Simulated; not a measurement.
## By hand: formation energy of Be4H (P-3m1) from the elements

We look at the formation energy of Be4H (P-3m1) from the elements. Reaction: 4 Be (hcp) + 1/2 H2 (gas) → Be4H (P-3m1). A negative value means that the right-hand side lies lower. The value is per atom of the solid.

Be4H (P-3m1), 5 atoms in the cell; this is a structure built by hand that this text hasn't matched to a measured one. Conventional cell: a = b = 2.1837 Å, c = 8.3741 Å, α = β = 90.00°, γ = 120.00°.

The program with PAW potentials; structures come from PBE+D3(BJ) relaxations, nuclei static, no net charge. The program runs with its PAW set soft_1. Other levels take these structures. The lattices are those relaxed with PBE+D3(BJ), so at other levels the solids can be strained, which adds to the spread. A dispersion term (D3(BJ), or D4 for r2SCAN) was computed beside these levels and is taken off wherever the name lacks it. Space groups of crystals are read within 0.01 Å.

Total energies of the cells in eV, at zero smearing width. They compare only within one column; the weights balance every element.

```json
[
 {"cell": "Be4H (P-3m1)", "atoms": "5", "weight": "+2", "r2SCAN": "-387.86905", "PBEsol": "-375.83037"},
 {"cell": "Be (hcp)", "atoms": "2", "weight": "−4", "r2SCAN": "-186.65412", "PBEsol": "-180.68474"},
 {"cell": "H2 (gas)", "atoms": "2", "weight": "−1", "r2SCAN": "-31.88930", "PBEsol": "-31.21740"}
]
```

r2SCAN: 2 × (-387.86905) − 4 × (-186.65412) − (-31.88930) = 2.768 eV; dividing by 10 atoms gives 0.28 eV/atom.

PBEsol: 2 × (-375.83037) − 4 × (-180.68474) − (-31.21740) = 2.296 eV; dividing by 10 atoms gives 0.23 eV/atom.

What follows from the r2SCAN value: A formula unit of Be4H has 5 atoms, so it forms with 0.2768 × 5 = 1.384 eV, or 133.5 kJ/mol at 96.485 kJ/mol per eV.
